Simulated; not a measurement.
AlB2: pressure series

Consider AlB2 (space group P6/mmm, No. 191; a = 2.9980 Å, c = 3.2640 Å).

Cell and atoms are relaxed at each pressure.

Level of theory: PBEsol, spin-orbit coupling left out.

Notes on the quantities. enthalpy: H = E + PV relative to the base's energy.

| case | volume per atom | c/a ratio | enthalpy |
|---|---|---|---|
| base | 8.47 Å³ | 1.089 | – |
| pressure −2 GPa | 8.56 Å³ | 1.091 | -0.11 eV/atom |
| pressure −1 GPa | 8.51 Å³ | 1.090 | -0.05 eV/atom |
| pressure 0.3 GPa | 8.45 Å³ | 1.088 | +0.02 eV/atom |
| pressure 0.7 GPa | 8.44 Å³ | 1.088 | +0.04 eV/atom |
| pressure 1.5 GPa | 8.40 Å³ | 1.087 | +0.08 eV/atom |
| pressure 3 GPa | 8.34 Å³ | 1.085 | +0.16 eV/atom |
| pressure 5 GPa | 8.25 Å³ | 1.083 | +0.26 eV/atom |
| pressure 7.5 GPa | 8.15 Å³ | 1.081 | +0.39 eV/atom |
| pressure 10 GPa | 8.06 Å³ | 1.078 | +0.52 eV/atom |

Load acts through the strain it causes; cell and atoms are relaxed under it. No phonon test of stability was made. Competing high-pressure phases were not computed. The final runs are not spin-polarised. An odd electron count without spin: AlB2.
